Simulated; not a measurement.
L1₂ (Cu3Au-type) Pt3Ti was calculated with LDA (PAW).

Run with plane-wave cutoff 520 eV, 16×16×16 k mesh, Fermi–Dirac smearing of 0.033 eV (set automatically), no spin polarisation, scalar-relativistic PAW data made under PBE.

Computed at the level's own relaxed cell.

Hill averages of the elastic tensor: K = 283.4 GPa, G = 131.7 GPa. Volume 14.526 Å³/atom, mean atomic mass 158.280 u.

### Question
Work out the density, the sound velocities of a polycrystal and the elastic Debye temperature, and Pugh's ratio at this level.

### Answer
ρ = 1.66054 × 158.280/14.526 = 18.094 g/cm³. v_l = √[(K + 4G/3)/ρ] = 5.037 km/s and v_t = √(G/ρ) = 2.698 km/s. The mean follows from 3/v_m³ = 1/v_l³ + 2/v_t³: v_m = 3.013 km/s. Θ_D = (ħ/k_B) v_m (6π²/V)^(1/3) = 76.38 K Å s/km × 3.013 × 1.5975 Å⁻¹ = 368 K, counting all atoms of the cell. K/G = 2.15, to be set beside Pugh's rough bound of 1.75 between brittle and ductile metals.
